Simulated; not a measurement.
Base system: W2C (space group P-3m1, No. 164; a = 3.0347 Å, c = 4.6563 Å).

The values are results of PBE-D3(BJ), no spin-orbit coupling, not measurements.

One change was made to it. Results:

| quantity | base | after |
|---|---|---|
| c/a ratio | 1.534 | 2.118 |
| density | 16.98 g/cm³ | 16.00 g/cm³ |

Question: Which change produced these results?
(A) C → S
(B) C → Pb
(C) C → Mo

Answer: C, C → Mo. For comparison, the density in the other runs: C → S gives 15.12 g/cm³; C → Pb gives 15.80 g/cm³.

No phonon test of stability was made. As relaxed here, MoW2, W2S and PbW2 are hypothetical phases, not in the database extracts checked. The final runs are not spin-polarised. MoW2, W2S and PbW2 changed shape or symmetry markedly on relaxing and may have left the parent's structure type. W2S has a high density of states at the Fermi level and may be magnetic at this level. The program warned that a D3 coordination switch lies within reach, so dispersion energies are less smooth here.
